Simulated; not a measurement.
The parent structure is AlNi3 in the Cu3Au type structure (space group Pm-3m, No. 221; weakly magnetic (sensitive to the mesh); relaxed with 0.1 eV smearing).

```
AlNi3
1.0
    3.56704     0.00000     0.00000
    0.00000     3.56704     0.00000
    0.00000     0.00000     3.56704
Ni Al
3 1
Direct
  0.00000   0.50000   0.50000
  0.50000   0.50000   0.00000
  0.50000   0.00000   0.50000
  0.00000   0.00000   0.00000
```

Cartesian axes are those of the cell as printed.

All numbers come from PBE (plane waves to 420 eV, PAW, no spin-orbit coupling).

One thing is altered: tensor shear ε_yz = −2.11 % (engineering shear γ = -0.0422); the atoms relax in the strained cell.

Task: Predict the stress tensor and what it implies for the stiffness.

Result: Stress of the strained cell less that of the base (GPa, compression positive):
```
    0.0     0.0     0.0
    0.0     0.6     5.4
    0.0     5.4     0.6
```

Then −Δσ/γ with γ = 2ε = -0.0422 gives secant stiffness values (nonlinear terms included at this strain): C44 ≈ 129 GPa.

As a check, the harmonic strain energy −½ V₀ Δσ:ε is 8.1 meV/atom; the computed energy rise is 8.1 meV/atom.

The magnetic state is the one reached from the starting moments; the real material's order can differ, and small cells can't hold many antiferromagnetic ones. Whether these cells are dynamically stable was not tested.

The program is a quantum-chemistry and plane-wave code.
